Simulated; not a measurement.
The reference is LiCl in the rock salt structure (space group Fm-3m, No. 225; a = 5.150 Å). Axes: x, y, z lie along the cube axes.

(Cell as relaxed with PBE.)

Levels (PAW): PBE (420 eV, spin-orbit coupling left out); r2SCAN (500 eV, no spin-orbit coupling).

Each level relaxes its own structure.

```
base                      PBE    r2SCAN
-------------------  --------  --------
volume per atom      17.08 Å³  16.70 Å³
lattice parameter a  515.0 pm  511.2 pm
band gap              6.26 eV   7.29 eV
```

One thing is altered: uniaxial strain ε_xx = +3.76 %, all other strain components held at zero; the atoms relax in the strained cell.

| quantity | PBE | r2SCAN |
|---|---|---|
| hole mass | 0.63 mₑ along x, 2.1 mₑ across (at Γ) | (withheld) |
| pressure (mean of the normal stresses, compression positive) | -10.1 kbar | (withheld) |
| gap character | direct at Γ | (withheld) |
| band gap | 6.00 eV | (withheld) |

Question: Given the PBE results, estimate those of r2SCAN.

Answer: 
- hole mass, r2SCAN: 0.64 mₑ along x, 2.0 mₑ across (at Γ)
- pressure (mean of the normal stresses, compression positive), r2SCAN: -11.0 kbar
- gap character, r2SCAN: direct at Γ
- band gap, r2SCAN: 7.01 eV

PBE's pressure lies 0.9 kbar above r2SCAN's; PBE's band gap lies 1.01 eV below r2SCAN's; the two agree on the gap character. Neither level is exact; r2SCAN is the comparison here, not a measurement.

Masses are band curvatures over ±0.01 Å⁻¹ around the edge. Stability against distortions was not tested. Labels are those of the standard path for the cell's own space group.
